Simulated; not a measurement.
The reference is AlAs in the zinc blende structure (space group F-43m, No. 216; a = 5.728 Å). Axes: x, y, z lie along the cube axes.

Method: PBE, without spin-orbit coupling, earlier PAW set.

Strains are applied to the cell and any free atomic positions relax; under stress the whole cell relaxes.

One change was made to it. Results:

| quantity | base | after |
|---|---|---|
| energy relative to the base (free energy F) | 0 meV/atom | +6.3 meV/atom |
| smallest direct gap | 1.78 eV | 1.53 eV |
| band gap | 1.50 eV | 1.27 eV |

Which change produced these results?
A. strain tensor (xx, yy, zz, yz, xz, xy) = (−0.01, +1.53, −0.81, +0.09, −1.30, +1.26) %
B. uniaxial strain ε_xx = −2.15 %
C. uniaxial stress, 0.5 GPa compression along z

A, strain tensor (xx, yy, zz, yz, xz, xy) = (−0.01, +1.53, −0.81, +0.09, −1.30, +1.26) %. For comparison, the band gap in the other runs: uniaxial stress, 0.5 GPa compression along z gives 1.44 eV; uniaxial strain ε_xx = −2.15 % gives 1.33 eV.

Stability under load was not tested beyond the relaxation.
